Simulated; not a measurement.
Alloy series in Sr

Base system: Sr in the fcc (Cu type) structure (space group Fm-3m, No. 225; a = 5.923 Å).

The other end (x = 1) is Be in the fcc (Cu type) structure (space group Fm-3m, No. 225; a hypothetical phase, not in the database extracts checked): 7.80 Å³/atom, gap zero; this end may not be an ambient phase.

Be replaces a fraction x of Sr; each row is one arrangement (x, atoms in the cell, starting space group or random), fully relaxed.

The values are results of PBEsol, no spin-orbit coupling, not measurements.

```tsv
Be fraction x	volume per atom (Å³/atom)
0	51.935
0.25 (I4/mmm, 4 atoms)	35.747
0.333 (Immm, 3 atoms)	33.304
0.333 (I4/mmm, 3 atoms)	33.323
0.667 (I4/mmm, 3 atoms)	?
1	7.799
```

Question: Fit V(x) = (1 − x) V(0) + x V(1) − b x(1 − x) with the ends held (b = 0 is Vegard's rule) to the rows shown and predict the withheld row.

Answer: Least squares on the printed values gives b = 20.25 Å³/atom, against 22.496 Å³/atom from the straight line alone (largest residual 1.358 Å³/atom); this predicts 17.999 Å³/atom, and the run gives 17.255 Å³/atom, 0.744 lower.

Each cell is one ordered arrangement of few atoms, which overstates ordering effects compared with a random alloy. Whether these cells are dynamically stable was not tested. Under x(Be) = 0.25, 4 atoms, I4/mmm, x(Be) = 0.333, 3 atoms, Immm and x(Be) = 0.667, 3 atoms, I4/mmm the cell changed shape so far that it is another structure.
